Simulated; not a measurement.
Consider a 9-atom supercell of MoSi2 (space group I4/mmm, No. 139; a = 3.2170 Å, c = 7.8732 Å) at its relaxed geometry.

(Cell as relaxed with PBE.)

Levels (PAW, earlier PAW set): PBE (420 eV, spin-orbit coupling left out); r2SCAN (500 eV, spin-orbit coupling left out).

Each level relaxes its own structure.

It is then changed as follows: one Mo atom is removed, atoms relaxed at fixed cell, starting from a slightly rattled geometry.

| quantity | PBE | r2SCAN |
|---|---|---|
| pressure | -1.5 GPa | -2.5 GPa |
| largest displacement of a host atom from its site in the perfect cell | 0.45 Å | 0.94 Å |

PBE's pressure lies 1.0 GPa above r2SCAN's; PBE's largest displacement of a host atom from its site in the perfect cell lies 0.482 Å below r2SCAN's. Neither level is exact; r2SCAN is the comparison here, not a measurement.

The cell is small, so the values are those of an ordered compound at a high defect concentration; dilute-limit values will differ. The k-meshes differ (9×9×9 for PBE, 6×6×6 for r2SCAN) and the host has no gap, so part of the differences may come from the mesh. The two relaxations may also have ended in different local minima, so the differences can't be put down to the functional alone. The final runs are not spin-polarised.
